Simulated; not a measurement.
Starting geometry of a relaxation of a model of amorphous Si31O68H4 on silicon (001), as a machine-learned potential (CHGNet) left it. It is a model cell: composition and starting density were chosen by hand.

```yaml
crystal:
  lattice:
    - [11.60362, 0.00000, 0.00000]
    - [0.00000, 11.60362, 0.00000]
    - [0.00000, 0.00000, 22.86347]
  atoms:
    - { symbol: Si, position: [0.14538, 0.93888, 0.00482] }
    - { symbol: Si, position: [0.18440, 0.41619, 0.00264] }
    - { symbol: Si, position: [0.16527, 0.67720, 0.03402] }
    - { symbol: Si, position: [0.52541, 0.00779, 0.00499] }
    - { symbol: Si, position: [0.48572, 0.37134, 0.01366] }
    - { symbol: Si, position: [0.51136, 0.73691, 0.97090] }
    - { symbol: Si, position: [0.85955, 0.96698, 0.01593] }
    - { symbol: Si, position: [0.85468, 0.49778, 0.97052] }
    - { symbol: Si, position: [0.85827, 0.69275, 0.01957] }
    - { symbol: Si, position: [0.01335, 0.99993, 0.07627] }
    - { symbol: Si, position: [0.96472, 0.35998, 0.07677] }
    - { symbol: Si, position: [0.00022, 0.67423, 0.08918] }
    - { symbol: Si, position: [0.36566, 0.02056, 0.07262] }
    - { symbol: Si, position: [0.32780, 0.36570, 0.07206] }
    - { symbol: Si, position: [0.34592, 0.68496, 0.07270] }
    - { symbol: Si, position: [0.68659, 0.01281, 0.06717] }
    - { symbol: Si, position: [0.65323, 0.34684, 0.06996] }
    - { symbol: Si, position: [0.68661, 0.67554, 0.06789] }
    - { symbol: Si, position: [0.99234, 0.17840, 0.12937] }
    - { symbol: Si, position: [0.99709, 0.50600, 0.14261] }
    - { symbol: Si, position: [0.00725, 0.84566, 0.14131] }
    - { symbol: Si, position: [0.33261, 0.18953, 0.12745] }
    - { symbol: Si, position: [0.33738, 0.52106, 0.13492] }
    - { symbol: Si, position: [0.34695, 0.85256, 0.13016] }
    - { symbol: Si, position: [0.66762, 0.18003, 0.12740] }
    - { symbol: Si, position: [0.66722, 0.51175, 0.12909] }
    - { symbol: Si, position: [0.67340, 0.84390, 0.12726] }
    - { symbol: Si, position: [0.16432, 0.18212, 0.18716] }
    - { symbol: Si, position: [0.17114, 0.51049, 0.19513] }
    - { symbol: Si, position: [0.18008, 0.84470, 0.19352] }
    - { symbol: Si, position: [0.50075, 0.17885, 0.18751] }
    - { symbol: Si, position: [0.50497, 0.51040, 0.19174] }
    - { symbol: Si, position: [0.50978, 0.84202, 0.18926] }
    - { symbol: Si, position: [0.83148, 0.17997, 0.19001] }
    - { symbol: Si, position: [0.82617, 0.50682, 0.19515] }
    - { symbol: Si, position: [0.83242, 0.83843, 0.19215] }
    - { symbol: Si, position: [0.16889, 0.01447, 0.24812] }
    - { symbol: Si, position: [0.16726, 0.34240, 0.25228] }
    - { symbol: Si, position: [0.17565, 0.67678, 0.25324] }
    - { symbol: Si, position: [0.50425, 0.00963, 0.24645] }
    - { symbol: Si, position: [0.50494, 0.34068, 0.25043] }
    - { symbol: Si, position: [0.50158, 0.67578, 0.25079] }
    - { symbol: Si, position: [0.83804, 0.00961, 0.24620] }
    - { symbol: Si, position: [0.83453, 0.34174, 0.25450] }
    - { symbol: Si, position: [0.83247, 0.67252, 0.25329] }
    - { symbol: Si, position: [0.00045, 0.01057, 0.30681] }
    - { symbol: Si, position: [0.00296, 0.34880, 0.31506] }
    - { symbol: Si, position: [0.00642, 0.67090, 0.31025] }
    - { symbol: Si, position: [0.33608, 0.00415, 0.30617] }
    - { symbol: Si, position: [0.33764, 0.33679, 0.30916] }
    - { symbol: Si, position: [0.33961, 0.67295, 0.31375] }
    - { symbol: Si, position: [0.67502, 0.00308, 0.30388] }
    - { symbol: Si, position: [0.66918, 0.33751, 0.31363] }
    - { symbol: Si, position: [0.66347, 0.66537, 0.31118] }
    - { symbol: Si, position: [0.00650, 0.17547, 0.36845] }
    - { symbol: Si, position: [0.00869, 0.51733, 0.37861] }
    - { symbol: Si, position: [0.99651, 0.84082, 0.36354] }
    - { symbol: Si, position: [0.33994, 0.16889, 0.36675] }
    - { symbol: Si, position: [0.34086, 0.50012, 0.36933] }
    - { symbol: Si, position: [0.33343, 0.84100, 0.37162] }
    - { symbol: Si, position: [0.68478, 0.16211, 0.36654] }
    - { symbol: Si, position: [0.67160, 0.50242, 0.37417] }
    - { symbol: Si, position: [0.66755, 0.83767, 0.36299] }
    - { symbol: Si, position: [0.17489, 0.14568, 0.42428] }
    - { symbol: Si, position: [0.18414, 0.51406, 0.43357] }
    - { symbol: Si, position: [0.15308, 0.87040, 0.42343] }
    - { symbol: Si, position: [0.51218, 0.11358, 0.41119] }
    - { symbol: Si, position: [0.50168, 0.49422, 0.43040] }
    - { symbol: Si, position: [0.51082, 0.90806, 0.41397] }
    - { symbol: Si, position: [0.84893, 0.14544, 0.43077] }
    - { symbol: Si, position: [0.88750, 0.58167, 0.45693] }
    - { symbol: Si, position: [0.82903, 0.78372, 0.41573] }
    - { symbol: Si, position: [0.61647, 0.59223, 0.78729] }
    - { symbol: Si, position: [0.61268, 0.75607, 0.84538] }
    - { symbol: Si, position: [0.77665, 0.83667, 0.72063] }
    - { symbol: Si, position: [0.88817, 0.08154, 0.71032] }
    - { symbol: Si, position: [0.28228, 0.09331, 0.82003] }
    - { symbol: Si, position: [0.58738, 0.86191, 0.75641] }
    - { symbol: Si, position: [0.82964, 0.89792, 0.49842] }
    - { symbol: Si, position: [0.02519, 0.67298, 0.64489] }
    - { symbol: Si, position: [0.57492, 0.35056, 0.81792] }
    - { symbol: Si, position: [0.77042, 0.27243, 0.64868] }
    - { symbol: Si, position: [0.44778, 0.19230, 0.91478] }
    - { symbol: Si, position: [0.87640, 0.34403, 0.52826] }
    - { symbol: Si, position: [0.43451, 0.57777, 0.64739] }
    - { symbol: Si, position: [0.37486, 0.63400, 0.52359] }
    - { symbol: Si, position: [0.14173, 0.31425, 0.52889] }
    - { symbol: Si, position: [0.51466, 0.24198, 0.69888] }
    - { symbol: Si, position: [0.58781, 0.80356, 0.65569] }
    - { symbol: Si, position: [0.72878, 0.16690, 0.81435] }
    - { symbol: Si, position: [0.19434, 0.61117, 0.69375] }
    - { symbol: Si, position: [0.86129, 0.60324, 0.73392] }
    - { symbol: Si, position: [0.12380, 0.19903, 0.72643] }
    - { symbol: Si, position: [0.04842, 0.36525, 0.90006] }
    - { symbol: Si, position: [0.51927, 0.05483, 0.75082] }
    - { symbol: Si, position: [0.43161, 0.09439, 0.58531] }
    - { symbol: Si, position: [0.30048, 0.22331, 0.62475] }
    - { symbol: Si, position: [0.07101, 0.44249, 0.76842] }
    - { symbol: Si, position: [0.99739, 0.78557, 0.52517] }
    - { symbol: Si, position: [0.91043, 0.12107, 0.90169] }
    - { symbol: Si, position: [0.08745, 0.95135, 0.87295] }
    - { symbol: Si, position: [0.55395, 0.24339, 0.48340] }
    - { symbol: Si, position: [0.38792, 0.88598, 0.50671] }
    - { symbol: O, position: [0.61314, 0.66288, 0.00316] }
    - { symbol: O, position: [0.20130, 0.18687, 0.78570] }
    - { symbol: O, position: [0.49908, 0.18806, 0.54318] }
    - { symbol: O, position: [0.84036, 0.25363, 0.47780] }
    - { symbol: O, position: [0.08295, 0.35065, 0.03900] }
    - { symbol: O, position: [0.16796, 0.19893, 0.49150] }
    - { symbol: O, position: [0.23315, 0.31736, 0.58337] }
    - { symbol: O, position: [0.79183, 0.32581, 0.58445] }
    - { symbol: O, position: [0.12182, 0.81417, 0.49161] }
    - { symbol: O, position: [0.15722, 0.79909, 0.99460] }
    - { symbol: O, position: [0.00836, 0.31812, 0.55311] }
    - { symbol: O, position: [0.16098, 0.42325, 0.48659] }
    - { symbol: O, position: [0.26456, 0.00630, 0.02050] }
    - { symbol: O, position: [0.06554, 0.32740, 0.72691] }
    - { symbol: O, position: [0.97526, 0.65142, 0.50432] }
    - { symbol: O, position: [0.50996, 0.32985, 0.75576] }
    - { symbol: O, position: [0.36214, 0.76849, 0.54390] }
    - { symbol: O, position: [0.86238, 0.94508, 0.70796] }
    - { symbol: O, position: [0.08997, 0.39866, 0.83463] }
    - { symbol: O, position: [0.16962, 0.35792, 0.93732] }
    - { symbol: O, position: [0.51878, 0.08342, 0.94111] }
    - { symbol: O, position: [0.16437, 0.55536, 0.99423] }
    - { symbol: O, position: [0.95548, 0.52257, 0.76801] }
    - { symbol: O, position: [0.73333, 0.55119, 0.74957] }
    - { symbol: O, position: [0.02430, 0.10071, 0.72248] }
    - { symbol: O, position: [0.37878, 0.55428, 0.58122] }
    - { symbol: O, position: [0.82379, 0.13642, 0.76634] }
    - { symbol: O, position: [0.86593, 0.40002, 0.02558] }
    - { symbol: O, position: [0.98325, 0.24087, 0.90094] }
    - { symbol: O, position: [0.39736, 0.29003, 0.66570] }
    - { symbol: O, position: [0.35884, 0.99679, 0.54670] }
    - { symbol: O, position: [0.53546, 0.67516, 0.63951] }
    - { symbol: O, position: [0.97612, 0.03282, 0.85626] }
    - { symbol: O, position: [0.84063, 0.14880, 0.65242] }
    - { symbol: O, position: [0.20033, 0.98263, 0.83342] }
    - { symbol: O, position: [0.11568, 0.98955, 0.93989] }
    - { symbol: O, position: [0.52375, 0.87414, 0.98393] }
    - { symbol: O, position: [0.82261, 0.36110, 0.69691] }
    - { symbol: O, position: [0.17072, 0.00657, 0.44037] }
    - { symbol: O, position: [0.38794, 0.04973, 0.77987] }
    - { symbol: O, position: [0.70934, 0.30712, 0.80849] }
    - { symbol: O, position: [0.33072, 0.15254, 0.87982] }
    - { symbol: O, position: [0.86930, 0.02881, 0.47207] }
    - { symbol: O, position: [0.63148, 0.25576, 0.65939] }
    - { symbol: O, position: [0.39405, 0.68826, 0.00139] }
    - { symbol: O, position: [0.12402, 0.56978, 0.63237] }
    - { symbol: O, position: [0.85821, 0.83113, 0.98993] }
    - { symbol: O, position: [0.18189, 0.51861, 0.74734] }
    - { symbol: O, position: [0.73381, 0.78682, 0.65613] }
    - { symbol: O, position: [0.52421, 0.87823, 0.48762] }
    - { symbol: O, position: [0.47604, 0.60498, 0.47768] }
    - { symbol: O, position: [0.85554, 0.73965, 0.75512] }
    - { symbol: O, position: [0.90390, 0.61111, 0.66491] }
    - { symbol: O, position: [0.00998, 0.77437, 0.59675] }
    - { symbol: O, position: [0.24338, 0.61998, 0.48749] }
    - { symbol: O, position: [0.10284, 0.72192, 0.70220] }
    - { symbol: O, position: [0.41865, 0.27459, 0.96935] }
    - { symbol: O, position: [0.60725, 0.10036, 0.80523] }
    - { symbol: O, position: [0.85799, 0.47176, 0.50333] }
    - { symbol: O, position: [0.52128, 0.27507, 0.87038] }
    - { symbol: O, position: [0.32834, 0.64183, 0.68415] }
    - { symbol: O, position: [0.95998, 0.46385, 0.92347] }
    - { symbol: O, position: [0.51759, 0.72568, 0.89936] }
    - { symbol: O, position: [0.77971, 0.14225, 0.87844] }
    - { symbol: O, position: [0.20236, 0.17533, 0.66961] }
    - { symbol: O, position: [0.57754, 0.48619, 0.83263] }
    - { symbol: O, position: [0.50024, 0.37237, 0.47219] }
    - { symbol: O, position: [0.89000, 0.06589, 0.96540] }
    - { symbol: H, position: [0.49372, 0.47344, 0.97604] }
    - { symbol: H, position: [0.19582, 0.69320, 0.49136] }
    - { symbol: H, position: [0.06114, 0.82896, 0.86198] }
    - { symbol: H, position: [0.78530, 0.35967, 0.73551] }
```

These are PBE, scalar-relativistic without spin-orbit coupling (plane waves to 420 eV, PAW) values and carry that method's errors. Sampling: the zone centre alone; Fermi-Dirac width 0.05 eV; no spin polarisation. The cell may change along c alone.

Bonds are counted up to Si-Si 2.60 Å, Si-O 1.96 Å, Si-H 1.70 Å, O-O 1.58 Å, O-H 1.16 Å, H-H 0.90 Å. Two cations that share two anions don't count as bonded, nor two that share one unless they lie closer than Si-Si 2.38 Å.

Task: What does the relaxation do?

Result: The energy falls by 32 meV/atom in 30 steps, and the largest force component goes from 1.24 to 0.026 eV/Å. The run converged. The volume changes by -0.6 %, to 3059.5 Å³ (the energy change holds a step of up to some meV/atom where a fresh plane-wave basis is taken at the new cell). Stress components of up to 1.7 GPa stay. Mean coordination at one set of cut-offs (metal atoms count anions alone where O, N, F or Cl are present; crystal and film together): Si 3.87 to 3.95, O 2.01 to 2.01, H 1.00 to 1.00. A later run seeded with moments lost them.

Task: Which 12 atoms move most, and how (Å, apart from the cell's own change and a common shift)?

Result: 
| atom | dx | dy | dz |
|---|---|---|---|
| Si79 | 0.87 | -0.06 | -0.82 |
| Si8 | -0.27 | 0.67 | -0.91 |
| O152 | -0.54 | 1.01 | -0.16 |
| O135 | -0.52 | 0.88 | -0.02 |
| Si89 | -0.53 | 0.85 | 0.13 |
| O131 | -0.36 | -0.63 | 0.59 |
| Si73 | -0.46 | 0.15 | -0.66 |
| Si85 | 0.06 | 0.62 | 0.49 |
| O115 | 0.40 | -0.60 | -0.30 |
| O169 | -0.47 | 0.21 | -0.58 |
| O127 | -0.38 | 0.16 | -0.57 |
| O154 | 0.11 | -0.56 | 0.38 |
